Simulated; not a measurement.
We consider GeS2 (I-42d, No. 122, 6 atoms in the cell; start mp-7582), described by r²SCAN+rVV10 (plane waves, PAW).

Run with plane-wave cutoff 560 eV, 8×8×8 k mesh, Fermi–Dirac smearing 0.01 eV, scalar-relativistic PAW data made under PBE.

Cell (relaxed at this level):

```cif
data_Ge2S4
_chemical_formula_sum 'Ge2 S4'
_space_group_name_H-M_alt 'P 1'
_space_group_IT_number 1
_cell_length_a 6.00409
_cell_length_b 6.00409
_cell_length_c 6.00409
_cell_angle_alpha 124.983
_cell_angle_beta 124.983
_cell_angle_gamma 81.566
loop_
_space_group_symop_operation_xyz
  'x, y, z'
loop_
_atom_site_label
_atom_site_type_symbol
_atom_site_fract_x
_atom_site_fract_y
_atom_site_fract_z
_atom_site_occupancy
Ge1 Ge 0.00000 0.00000 0.00000 1
Ge2 Ge 0.75000 0.25000 0.50000 1
S1 S 0.63743 0.62500 0.51243 1
S2 S 0.37500 0.88743 0.01243 1
S3 S 0.11257 0.12500 0.48757 1
S4 S 0.87500 0.36257 0.98757 1
```

### Question
Give the computed band gap, smallest direct gap on the k points sampled and direct gap at Γ.

### Answer

- band gap: 2.82 eV (indirect)
- smallest direct gap on the k points sampled: 3.10 eV
- direct gap at Γ: 3.15 eV

Spin–orbit coupling is not included.

Computed values are for the static lattice.

It cost about 100 core-seconds (a rough figure) of CPU time.

A start named mp-… is a Materials Project structure, which need not be a measured phase.
